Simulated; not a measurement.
Functionals compared on NH2 on monolayer 1H MoS2, one in a 3x3 cell, started at the site 'top S', in the program (plane waves, PAW). The structure was relaxed with PBE; the other rows are single points on it, each with its references at the same level. Cutoff 420 eV (500 eV for r2SCAN). The points keep PBE's geometry, so the relaxation of a polaron and the settling of charge on one site are left out. All four functionals used the mesh 2x2x1 for the slab with NH2.

Slab: 30 atoms; k 2x2x1, smearing 0.01 eV, dipole-corrected; 1 atoms held, the rest relaxed; symmetry of the start imposed; spin-polarised, ending with about 1.0 μB a cell; orders that need a larger cell were not tried, no spin-orbit, no U, no dispersion correction. These notes are the PBE run's. RPBE: The program's check for a lower electronic state was not made. r2SCAN: The program's check for a lower electronic state was not made. HSE06: The program's check for a lower electronic state was not made. Adsorption energies are against NH3(g) − ½ H2(g). A negative adsorption energy means that the adsorbate is more stable on the surface than in its reference.

| functional | adsorption energy (eV) | magnetic moment of the cell (μB) |
|---|---|---|
| PBE | 2.54 | 1.00 |
| RPBE | 2.69 | 1.00 |
| r2SCAN | 2.55 | 1.00 |
| HSE06 | 2.79 | 1.00 |

The program is a code for electronic structure.
